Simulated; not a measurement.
Start from Ni3Sn4 (space group C2/m, No. 12; non-magnetic).

```
CELL_PARAMETERS angstrom
      6.15365    -2.04983     0.00000
      6.15365     2.04983     0.00000
     -1.37363     0.00000     5.08993
ATOMIC_POSITIONS crystal
  Ni 0.00000 0.00000 0.00000
  Ni 0.78393 0.78393 0.66394
  Ni 0.21607 0.21607 0.33606
  Sn 0.57245 0.57245 0.31293
  Sn 0.42755 0.42755 0.68707
  Sn 0.82848 0.82848 0.18808
  Sn 0.17152 0.17152 0.81192
```

Cartesian axes are those of the cell as printed.

Level of theory: PBE, without spin-orbit coupling, earlier PAW set.

For the base:

```
Property                         Value
-----------------------------  -------
Shortest interatomic distance  2.555 Å
Pressure                       0.0 GPa
Band gap                          zero
```

The change: uniaxial strain ε_zz = +2.43 %, all other strain components held at zero; the atoms relax in the strained cell.

Problem. What does the calculation give for the energy relative to the base after the change?

Solution. The energy increases by 5.0 meV/atom.

Problem. What does the calculation give for the shortest interatomic distance after the change?

Solution. The shortest interatomic distance increases by 0.011 Å (2.555 Å → 2.566 Å).

Problem. How does this affect the pressure?

Solution. The pressure (mean of the normal stresses, compression positive) goes from zero to -2.2 GPa.

Problem. What does the calculation give for the band gap after the change?

Solution. The band gap is still zero.

Without a gap, meshes like the base's 11×11×8 leave anisotropic stresses uncertain by several tenths of a GPa, and small strain energies with them. Whether these cells are dynamically stable was not tested. Seeded moments were not kept for the base. The final runs are not spin-polarised.
